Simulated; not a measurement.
**What Ga vacancy, symmetric start does to GaSe**

Base system: a 28-atom supercell of GaSe (space group R3m, No. 160; a = 3.772 Å, c = 23.793 Å (hexagonal axes); a cell from a computed database, its experimental status unchecked; layered, stacked along the Cartesian z axis) at its relaxed geometry.

The change: one Ga atom is removed, atoms relaxed at fixed cell.

Method: PBE-D3(BJ) (PAW, no spin-orbit coupling). k-mesh 3×3×3 (Γ-centred); smearing 0.01 eV (Fermi–Dirac).

The gap of the supercell becomes zero (base: 0.81 eV) and the total moment of the cell is 0.0 μB. The energy gained by relaxation comes out as 0.90 eV and the largest displacement of a host atom from its site in the perfect cell is 1.23 Å.

The magnetic state is the one reached from the starting moments; the real material's order can differ, and small cells can't hold many antiferromagnetic ones. The cell is small, so the values are those of an ordered compound at a high defect concentration; dilute-limit values will differ. A case with no gap was solved on a k-mesh chosen for an insulator, which is coarse for it. The defect started on the symmetric site and kept its symmetry, so it may sit on a saddle. Seeded moments were not kept for Ga vacancy. The defect cell is spin-polarised and ends with 0.0 μB.
